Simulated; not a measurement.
Band offsets of MgSe less BeTe at a (110) junction, both in the zinc blende type (MgSe held in this type, which need not be the stable form) on the lattice of Ge, plain interfaces, from a 7/7 superlattice relaxed at PBE. Every level ran on that geometry; hybrids on coarser meshes.

Levels used, each named beside its values: PBE (plane waves to 420 eV, PAW); HSE06 (plane waves to 420 eV, PAW); HSE06 with spin-orbit coupling (plane waves to 420 eV, PAW). Geometries and values that name no level are of the first. Values not marked SOC have no spin–orbit coupling. Its k-point mesh 6×4×1, Fermi–Dirac width 0.01 eV. HSE06 ran on meshes of its own (5×4×5, 4×3×1, 4×3×4); its edges and gaps are taken over the mesh and over extra points off it, mostly where PBE has its edges.

| level | valence offset (eV) | conduction offset (eV) | alignment |
|---|---|---|---|
| PBE | -1.31 | – | – |
| HSE06 edges, PBE line-up | [?] | [?] | [?] |
| HSE06 | [?] | [?] | – |
| HSE06+SOC | [?] | [?] | [?] |

Task: Complete the blanks.

Result: 
- HSE06 edges, PBE line-up, valence offset (eV): -1.50
- HSE06 edges, PBE line-up, conduction offset (eV): -0.74
- HSE06 edges, PBE line-up, alignment: type II
- HSE06, valence offset (eV): -1.52
- HSE06, conduction offset (eV): -0.76
- HSE06+SOC, valence offset (eV): -1.70
- HSE06+SOC, conduction offset (eV): -0.76
- HSE06+SOC, alignment: type II

Against the last row, PBE's valence offset differs by +0.39 eV (PBE less that row).
